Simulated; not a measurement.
# The (0001) surface of wurtzite AlN, Al-terminated, H on every top atom (bottom of the slab: 3 H on 4 bottom sites)

Method: PBE (plane waves to 420 eV, PAW).

Model: 47-atom slab, 13.3 Å thick at the start with caps and adatoms (thin: gaps and levels are the slab's own), 4x4x1 mesh, Fermi-Dirac 0.025 eV, dipole correction, 8 atoms held, the rest relaxed; symmetry of the start imposed; spin-polarised, ending with about 1.0 μB a cell, a value that depends on the mesh; orders that need a larger cell were not tried, no spin-orbit, no U. The slab shows no gap over 0.04 eV on its mesh. It is one candidate, not shown to be the stable structure of the face.

```json
{
  "work_function_of_the_top_face": "7.67 eV",
  "energy_released_by_relaxation": "0.64 eV",
  "cost": "about 8 core-minutes (a rough figure)"
}
```
